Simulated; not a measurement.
A bare LiF wire along [100], square section, 8 atoms a period, stretched and compressed along its axis from its relaxed period of 3.680 Å, atoms relaxed at each length.

Calculation: PBE (plane waves to 420 eV, PAW). Mesh 1×1×8. No spin polarisation. Isolated but for its images some 11 Å away. An idealised model, cut from the bulk lattice. It keeps the symmetry and period of its start, so it need not be a minimum against all distortions. Buckling under compression is shut out by symmetry and the short period. Energies are free energies at a Fermi–Dirac width of 0.02 eV, from the unstrained cell.

```
strain (%)  energy (meV a period)  axial force (nN)  PBE gap (eV)
----------  ---------------------  ----------------  ------------
-3.0                          +44             -1.38          6.86
-1.5                          +10             -0.64          6.84
0.0                             0             +0.01          6.81
+1.5                          +10             +0.55          6.78
+3.0                          +37             +1.01          6.76
+6.0                         +130             +1.69          6.74
```

The slope of the force at zero strain is 40 nN.
